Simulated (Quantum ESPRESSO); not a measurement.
**Short convergence ladders for Mg (P-3m1, 2 atoms in the cell)**

```yaml
crystal:
  lattice:
    - [3.20037, 0.00000, 0.00000]
    - [-1.60018, 2.77160, 0.00000]
    - [0.00000, 0.00000, 5.19437]
  atoms:
    - { symbol: Mg, position: [0.33333, 0.66667, 0.25963] }
    - { symbol: Mg, position: [0.66667, 0.33333, 0.75000] }
```

Base method: LDA (PZ), GBRV 1.5 ultrasoft (LDA) pseudopotentials (plane waves; Quantum ESPRESSO).

Base settings: ecutwfc = 40 Ry; ecutrho = 200 Ry; occupations = smearing; smearing = fd; degauss = 0.0073499 Ry; potentials = {Mg: mg_lda_v1.4.uspp.F.UPF}; K_POINTS = automatic 8 8 5 0 0 0; conv_thr = 1e-11 Ry; mixing_beta = 0.7.

The count of work is k-points × plane waves × bands × iterations; it is no time. 

**The width of Gaussian smearing**

In this ladder: smearing = gauss; K_POINTS = automatic 13 13 8 0 0 0.

Narrow widths need finer meshes than wide ones, so the last steps can hold mesh noise.

Only quantities that move along the ladder and can be compared are tabulated; pressure and forces are left out, as mesh noise rules them at narrow widths.

```csv
degauss,free energy less the last step's (meV/atom),energy extrapolated to zero width less the last step's (meV/atom)
0.073499 Ry,-112.15,-4.41
0.036749 Ry,-31.14,-4.35
0.02205 Ry,-13.02,-2.50
0.0147 Ry,-6.42,-1.10
0.0073499 Ry,-1.50,-0.10
0.0036749 Ry,0.00,0.00
```

Widest degauss that holds the energy extrapolated to zero width within 2 meV/atom of the last step, with all finer ones: 0.0147 Ry; the step before is off by 2.5 meV/atom.

Widest degauss that holds the free energy within 5 meV/atom of the last step, with all finer ones: 0.0073499 Ry; the step before is off by 6.4 meV/atom.

The extrapolation to zero width removes most of the smearing's effect on the energy.

**The width of cold smearing**

In this ladder: smearing = cold; K_POINTS = automatic 13 13 8 0 0 0.

Narrow widths need finer meshes than wide ones, so the last steps can hold mesh noise.

Only quantities that move along the ladder and can be compared are tabulated; pressure and forces are left out, as mesh noise rules them at narrow widths.

| degauss | free energy less the last step's (meV/atom) |
|---|---|
| 0.073499 Ry | -7.74 |
| 0.036749 Ry | -6.32 |
| 0.02205 Ry | -4.22 |
| 0.0147 Ry | -2.13 |
| 0.0073499 Ry | -0.33 |
| 0.0036749 Ry | 0.00 |

Widest degauss that holds the free energy within 5 meV/atom of the last step, with all finer ones: 0.02205 Ry; the step before is off by 6.3 meV/atom.

**The number of bands**

The mesh stays at the base's, so the ladder's end is converged at best in this setting alone.

Only quantities that move along the ladder and can be compared are tabulated.

| nbnd | free energy less the last step's (meV/atom) | count of work / last |
|---|---|---|
| 11 | 3.16 | 1.4 |
| 12 | 0.00 | 0.36 |
| 13 | 0.00 | 0.39 |
| 14 | 0.00 | 0.38 |
| 16 | 0.00 | 0.43 |
| 20 | 0.00 | 0.54 |
| 26 | 0.00 | 0.70 |
| 42 | 0.00 | 1.0 |

Coarsest nbnd that holds the free energy within 0.5 meV/atom of the last step, with all finer ones: 12, at 0.36 of the last step's count of work; the step before is off by 3.2 meV/atom.

On the base run: the starting cell has typed, rounded lattice constants, without a prior relaxation at this level. Its lattice was rescaled by up to half a per cent. One atom was moved a little off its site on purpose.

Left out of this page: 4 runs of the series outside the window shown, repeating another row's setting, or not comparable; 1 run of the series failed or unconverged.
